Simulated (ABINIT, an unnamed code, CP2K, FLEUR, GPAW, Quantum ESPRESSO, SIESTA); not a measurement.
## MgSbF₆ (R-3, 8 atoms in the cell) computed with different codes at matched settings

Self-consistent single point.

```xyz
8
Lattice="2.7697 1.5991 4.7241 -2.7697 1.5991 4.7241 0.0000 -3.1982 4.7241" Properties=species:S:1:pos:R:3 pbc="T T T"
Mg     0.0000     0.0000     7.0861
Sb     0.0000     0.0000     0.0000
F      1.6281     0.3569     5.9236
F     -1.6281    -0.3569     8.2486
F     -1.1232     1.2315     5.9236
F      1.1232    -1.2315     8.2486
F     -0.5050    -1.5885     5.9236
F      0.5050     1.5885     8.2486
```

All programs got the same cell, k-point mesh and kind of occupations (in the unnamed code's words: kpoints.mp_grid.grid = 5 5 5; scf.occupations.method = gaussian; scf.occupations.width = 0.272 eV); potentials, basis and cutoffs are each program's usual ones. All runs are without spin polarisation, although the cell holds an odd number of electrons; a magnetic state, which could lie lower, was not tried.

```json
[
 {"code": "CP2K", "model": "PBEsol, GPW, DZVP-MOLOPT-SR-GTH basis, GTH-PBE potentials (GTH_POTENTIALS)", "pressure (GPa)": "0.73", "largest force (eV/Å)": "0.289", "k-points": "63", "cutoff": "grid 1000 Ry"},
 {"code": "ABINIT", "model": "PBEsol, norm-conserving pseudopotentials (PseudoDojo nc-sr-04 PBEsol standard)", "pressure (GPa)": "-3.84", "largest force (eV/Å)": "0.274", "k-points": "23", "cutoff": "1143 eV"},
 {"code": "unnamed code", "model": "PBEsol, PAW files made with PBE", "pressure (GPa)": "-4.03", "largest force (eV/Å)": "0.266", "k-points": "23", "cutoff": "420 eV"},
 {"code": "FLEUR", "model": "PBEsol, all-electron FLAPW (FLEUR), scalar-relativistic valence", "pressure (GPa)": "–", "largest force (eV/Å)": "0.234", "k-points": "23", "cutoff": "Kmax 4.2 1/bohr"},
 {"code": "SIESTA", "model": "GGA PBEsol, numerical atomic orbitals DZP, PseudoDojo PBEsol standard norm-conserving potentials (rewritten from UPF to PSML)", "pressure (GPa)": "-5.48", "largest force (eV/Å)": "0.211", "k-points": "63", "cutoff": "grid 300 Ry"},
 {"code": "Quantum ESPRESSO", "model": "PBEsol, GBRV 1.5 ultrasoft (PBESOL) pseudopotentials", "pressure (GPa)": "-3.77", "largest force (eV/Å)": "0.210", "k-points": "23", "cutoff": "40 Ry"},
 {"code": "GPAW", "model": "PBEsol, GPAW PAW datasets PBEsol (made by gpaw-setup)", "pressure (GPa)": "–", "largest force (eV/Å)": "0.376", "k-points": "23", "cutoff": "900 eV"}
]
```

A dash marks a value that a program does not give, or that is left out as unsure.

The spread over the programs that give each value: pressure within 6.21 GPa; largest force within 0.166 eV/Å.

The starting cell comes from a database of computed structures (which also holds hypothetical and non-ambient phases and stackings), without a prior relaxation at this level. Its lattice was rescaled by a random factor within 2.5 % of one. On the unnamed code's run: Spin-orbit coupling is off. In the base run, with a pressure of about -4 GPa the cell is away from its equilibrium volume at this level.

Problem. Why do the programs differ, and what cannot be compared?

Solution. Differences of this kind can come from the potentials, where these differ, and from what each basis and cutoff leave unconverged. The valence holds different numbers of electrons (CP2K 57, ABINIT 67, the unnamed code 67, FLEUR 67, SIESTA 67, Quantum ESPRESSO 67, GPAW 67). The zero of total energies and Fermi levels follows the potentials and each program's conventions, so they are not compared here. CP2K and SIESTA use small atom-centred bases, whose incompleteness enters pressures, forces and empty levels differently from a plane-wave cutoff. FLEUR treats all electrons, but the usual bases taken here (sphere radii, linearisation, local orbitals, empty states) were not tested for convergence, so the values are no reference for the others. The unnamed code's pressure is given at a fixed set of plane waves, as the other plane-wave codes print theirs; with its correction for the finite basis it is -3.68 GPa (the shift of 0.36 GPa shows how far the cutoff is from converged). The pressure of GPAW is left out: its cutoff lies under the one at which its stress was checked. The programs reduce the same mesh by symmetry to different extents, which changes the work and not the result. In the pressure, CP2K (by 4.57) and SIESTA (by 1.64) lie more than 1 GPa from the median of the plane-wave programs. In the force vectors, CP2K (by 0.549), SIESTA (by 0.410) and GPAW (by 0.116) lie more than 0.08 eV/Å from the median of the plane-wave programs.

Keys are those of the unnamed code.
